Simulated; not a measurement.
**Ti, element substitutions**

Base system: Ti (space group P6/mmm, No. 191; a cell from a computed database, its experimental status unchecked).

```
CELL_PARAMETERS angstrom
      4.56844     0.00000     0.00000
     -2.28422     3.95638     0.00000
      0.00000     0.00000     2.82510
ATOMIC_POSITIONS crystal
  Ti 0.00000 0.00000 0.00000
  Ti 0.33333 0.66667 0.50000
  Ti 0.66667 0.33333 0.50000
```

Each row replaces one element on all its sites; cell and atoms are relaxed.

Calculations: r2SCAN/PAW, without spin-orbit coupling, earlier PAW set.

```
case     c/a ratio  lattice parameter a
-------  ---------  -------------------
base         0.618             456.8 pm
Ti → Cr      0.604             412.8 pm
Ti → Hf      0.621             497.3 pm
Ti → Zr      0.626             503.9 pm
```

The magnetic state is the one reached from the starting moments; the real material's order can differ, and small cells can't hold many antiferromagnetic ones. No phonon test of stability was made. As relaxed here, Cr is a hypothetical phase, not in the database extracts checked. For Hf and Zr in this form, whether it has been made was not checked. Spin-polarised in the final run: Cr; the other runs are not. This is not the structure that Ti has at room temperature and ambient pressure. This is not the structure that Hf has at room temperature and ambient pressure. This is not the structure that Zr has at room temperature and ambient pressure.
